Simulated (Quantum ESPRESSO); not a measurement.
A working Quantum ESPRESSO input for Al2ZnO4 (Fd-3m, 14 atoms in the cell) (DFT, PBE, plane waves, PSlibrary PAW (PBE) pseudopotentials):

```fortran
&CONTROL
   calculation = 'scf'
   prefix = 'al2zno4'
   outdir = './tmp'
   pseudo_dir = './'
   tprnfor = .true.
   tstress = .true.
/
&SYSTEM
   ibrav = 2
   celldm(1) = 15.223425790
   nat = 14
   ntyp = 3
   ecutwfc = 55
   ecutrho = 330
   occupations = 'smearing'
   smearing = 'gaussian'
   degauss = 0.0036749
/
&ELECTRONS
   conv_thr = 1.0d-10
/
ATOMIC_SPECIES
Al    26.9815  Al.pbe-n-kjpaw_psl.1.0.0.UPF
Zn    65.3800  Zn.pbe-dn-kjpaw_psl.1.0.0.UPF
O     15.9990  O.pbe-n-kjpaw_psl.0.1.UPF
ATOMIC_POSITIONS {crystal}
Al    0.625000000    0.625000000    0.625000000
Al    0.125000000    0.625000000    0.625000000
Al    0.625000000    0.625000000    0.125000000
Al    0.625000000    0.125000000    0.625000000
Zn    0.250000000    0.250000000    0.250000000
Zn    0.000000000    0.000000000    0.000000000
O     0.389290000    0.832130000    0.389290000
O     0.860710000    0.860710000    0.860710000
O     0.832130000    0.389290000    0.389290000
O     0.860710000    0.860710000    0.417870000
O     0.389290000    0.389290000    0.832130000
O     0.417870000    0.860710000    0.860710000
O     0.389290000    0.389290000    0.389290000
O     0.860710000    0.417870000    0.860710000
K_POINTS {automatic}
6 6 6  0 0 0
```

The run converged in 13 iterations: free energy E − TS -13337.6501 eV; top of the valence band (on the code's own zero) 7.72 eV; gap on the k-point mesh 4.15 eV; pressure 8.93 GPa; largest force (vector length) 0.222 eV/Å. Each of these slips is then made, one at a time:

(1)
```diff
-O     15.9990  O.pbe-n-kjpaw_psl.0.1.UPF
+O     15.9990  O.pbe.UPF
```

(2)
```diff
-/
-&ELECTRONS
-   conv_thr = 1.0d-10
```

### Question
Predict the outcome of each change.

### Answer

(1) A potential or basis that cannot be found. The program stopped before any SCF iteration.
```
Error in routine readpp (1):
file ./O.pbe.UPF not found
```

(2) A required namelist left out. The program stopped before any SCF iteration.
```
Error in routine  read_namelists (1):
bad line in namelist &electrons: "6 6 6  0 0 0" (error could be in the previous line)
```

The starting cell comes from a database of computed structures (which also holds hypothetical and non-ambient phases and stackings), without a prior relaxation at this level. Its lattice was rescaled by a random factor within 2.5 % of one. In the base run, with a pressure of about 9 GPa the cell is away from its equilibrium volume at this level.

Left out of this page: 3 runs of the series outside the window shown, repeating another row's setting, or not comparable; 1 run of the series stopped by limits of time or memory.
